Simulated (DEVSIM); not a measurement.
Structure: TiN/La2O3/p-GaAs capacitor, at 300 K.

| layer (left to right) | material | thickness (nm) | Na (cm⁻³) |
|---|---|---|---|
| 1 | La2O3 | 13.0 | - |
| 2 | GaAs | 3500 | 3.3e16 |

Metal gate on the left, work function 4.7 eV. Fixed charge at the semiconductor interface 1.2e12 cm⁻² (in units of +e); no interface traps.

This is a model device: material constants are rounded textbook-type values typed into the input, and sizes, dopings and lifetimes were drawn at random. Values at 300 K.

| parameter | La2O3 | GaAs |
|---|---|---|
| gap (eV) | 5.8 | 1.424 |
| affinity (eV) | 1.8 | 4.07 |
| permittivity | 27 | 12.9 |
| Nc (cm⁻³) | - | 4.7e17 |
| Nv (cm⁻³) | - | 9e18 |

Model (solved in DEVSIM): 1D Poisson equation in equilibrium, Boltzmann statistics, complete ionisation; no quantum confinement or tunnelling. Metal contacts follow the ideal Schottky-Mott rule: no Fermi-level pinning, no interface dipoles.

The interface trap density was swept, all else fixed.

| interface trap density (cm^-2 eV^-1) | flat-band voltage (V) | minimum of the low-frequency capacitance (μF/cm²) | threshold voltage (band bending 2φF) (V) |
|---|---|---|---|
| 0 | -0.75 | 0.0522 | 0.52 |
| 1e10 | -0.75 | 0.0537 | 0.52 |
| 1e11 | -0.76 | 0.0672 | 0.53 |
| 3e11 | -0.78 | 0.0965 | 0.53 |
| 1e12 | -0.83 | 0.192 | 0.55 |
| 2e12 | -0.90 | 0.311 | 0.59 |

From the first row to the last the flat-band voltage goes from -0.75 to -0.90. From the first row to the last the minimum of the low-frequency capacitance goes from 0.0522 to 0.311.
